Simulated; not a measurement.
Cost and result by functional for the surface energy of the (20-21) surface of hexagonal (lonsdaleite) Si in its 1x1 cell, outermost plane spacing 0.27 Å in the ideal cut, in the program (plane waves, PAW). Single points on the PBE structure, on one kind of machine; costs are rough ratios of the slab run's core time (references not counted) to the cheapest single point. r2SCAN's cost holds its higher cutoff (500 against 420 eV). Differences are taken against r2SCAN for comparison alone: no measured value is at hand, so the table doesn't rank accuracy.

Slab: 32 atoms, 12.2 Å thick at the start; k 7x2x1, smearing 0.025 eV, dipole-corrected; all atoms relaxed; held to the part of the start's symmetry that mesh and held atoms allow; no spin (no spin-polarised run to compare, though such a face may carry moments), no spin-orbit, no U. The slab shows no gap over 0.04 eV on its mesh. These notes are the PBE run's.

```csv
functional,relative cost,surface energy (J/m²),less r2SCAN (J/m²)
LDA,1,1.62,-0.04
PBEsol,1,1.56,-0.10
RPBE,1,1.38,-0.28
r2SCAN,3,1.67,0.00
PBE (the relaxed run's value),–,1.47,-0.20
```

The values span 0.28 J/m², while the single points' costs differ by a factor of roughly 3. Differences are of unrounded values.

The program is a first-principles code.
